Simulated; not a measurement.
## S on the 1x1 (0001) surface of hcp Co, ferromagnetic, one in a 1x1 cell, started at the site 'hollow Co-Co-Co'

These are PBE (plane waves to 420 eV, PAW) values and carry that method's errors.

Model: 5-atom slab, 6.0 Å thick at the start under the adsorbate (thin: gaps and levels are the slab's own), 14x14x1 mesh, Fermi-Dirac 0.1 eV, dipole correction, 2 atoms held, the rest relaxed; start symmetry kept, larger cells not searched; spin-polarised, no spin-orbit, no U, no dispersion correction. At the end it is bonded to 3 Co, in the fcc hollow (no Co straight below it). In PBE it is, or lies within 0.03 eV of, the lowest of the starts that converged.

| Quantity | Result |
|---|---|
| adsorption energy against ⅛ S8(g) | 0.12 eV |
| work function of the top face | 4.09 eV |
| change of the work function | -0.88 eV |
| change of the step from the bottom to the top vacuum level, against the clean slab | -0.87 eV |
| energy released by relaxation | 0.089 eV |
| height of the binding atom over the mean of the host atoms within 0.3 Å of the top one | 1.707 Å |
| magnetic moment of the cell | 5.86 μB |
| shortest distance from the binding atom to Co of the first, second and third layer from the top | 2.23 Å (three Co), 4.04 Å, 5.98 Å |
| largest move of a host atom | 0.08 Å |
| cost | very roughly 2.3 core-minutes |

A negative adsorption energy means that the adsorbate is more stable on the surface than in its reference.
